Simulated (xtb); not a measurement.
xtb 6.7.1, GFN2-xTB: Ag(NMe2)(CNMe) (C[N+]#[C-]->[Ag][N](C)C), 16 atoms. The geometry is a generated start, not checked to be a minimum at this level.

```json
{
  "method": "GFN2-xTB",
  "--acc": "1 (default)",
  "--etemp (K)": "300 (default)",
  "detailed input (--input)": "none: ANC optimiser, Lindh (1995) Hessian, microcycle=20, maxdispl=1.0, hlow=0.01 (default)",
  "basis_functions": "43",
  "valence_electrons": "46"
}
```

```xyz
16

Ag    -0.2209    -0.1984     0.1038
N     -0.8023     1.5694    -0.6422
C     -0.9324     1.8934    -2.0492
C     -1.0351     2.7758     0.1269
H     -1.9367     2.2957    -2.2718
H     -0.2026     2.6650    -2.3530
H     -0.7733     1.0071    -2.6666
H     -0.3142     3.5664    -0.1383
H     -2.0426     3.1803    -0.0680
H     -0.9487     2.5763     1.1951
C      1.7800    -3.9330     1.6099
N      1.0208    -2.8547     1.1754
C      0.4706    -1.8926     0.7968
H      1.8470    -3.9093     2.6991
H      2.7844    -3.8756     1.1839
H      1.3062    -4.8657     1.2981
```

Charge 0 and multiplicity 1 are set for this test and not shown to be the ground state.

The structure is relaxed from this start with --opt LEVEL for the levels crude, sloppy, loose, lax, normal, tight, vtight, extreme, once each. Up to the end of the extreme run atoms move by at most 0.29 Å along an axis.

Which level is enough to come within 5 meV of the tightest end point?

lax: 12 cycles against 25, ending 0.74 meV above.

```csv
level,cycles,energy above the extreme run (meV),gradient norm (eV/Å)
crude,1,9.5,0.17
sloppy,1,9.5,0.17
loose,1,9.5,0.17
lax,12,0.74,0.028
normal,15,0.072,0.018
tight,16,0.062,0.0097
vtight,25,under 0.01,0.0024
extreme,25,—,0.0024
```
